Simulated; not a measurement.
The reference is GaP in the zinc blende structure (space group F-43m, No. 216; a = 5.5060 Å). Axes: x, y, z lie along the cube axes.

Perturbation: biaxial strain −2.00 %, plane normal [001], relaxed out of plane (Cartesian); in-plane vectors clamped, the third vector and the atoms free.

Level of theory: PBE (plane waves to 420 eV, PAW, no SOC).

Give the band edges at the high-symmetry points of the new zone, measured from its valence-band maximum.


| point | valence edge (eV) | conduction edge (eV) |
|---|---|---|
| Γ | 0.00 | 1.69 |
| X | -2.80 | 1.52 |
| P | -3.45 | 4.42 |
| N | -1.02 | 1.55 |
| M | -2.56 | 1.77 |
| S | -2.07 | 2.40 |
| S₀ | -2.07 | 2.40 |
| R | -3.46 | 4.54 |
| G | -3.46 | 4.54 |

The gap is 1.43 eV, indirect, Γ → Γ–X (87 % along).

Whether these cells are dynamically stable was not tested. The real GaP has an indirect gap at ambient pressure; PBE orders its close-lying valleys differently. k-point labels follow each cell's own Brillouin zone.

The program is a quantum-chemistry and plane-wave code.
